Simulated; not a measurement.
Base system: V₂O₃ in the corundum structure (space group R-3c, No. 167; a = 4.973 Å, c = 14.009 Å (hexagonal axes); ferromagnetic).

Level of theory: r2SCAN, scalar-relativistic without spin-orbit coupling.

Before the change:

```
Quantity               Value
-------------------  -------
Lattice parameter a  4.973 Å
```

It is then changed as follows: cell and atoms relaxed at a pressure of 5 GPa.

**Question.** How does this affect the lattice parameter a?

**Answer.** The lattice parameter a decreases by 0.036 Å, from 4.973 Å to 4.937 Å.

The magnetic state is the one reached from the starting moments; the real material's order can differ, and small cells can't hold many antiferromagnetic ones. Load acts through the strain it causes; cell and atoms are relaxed under it. No phonon test of stability was made. Competing high-pressure phases were not computed. No Hubbard U is applied, and correlation can decide whether such a compound is a metal.
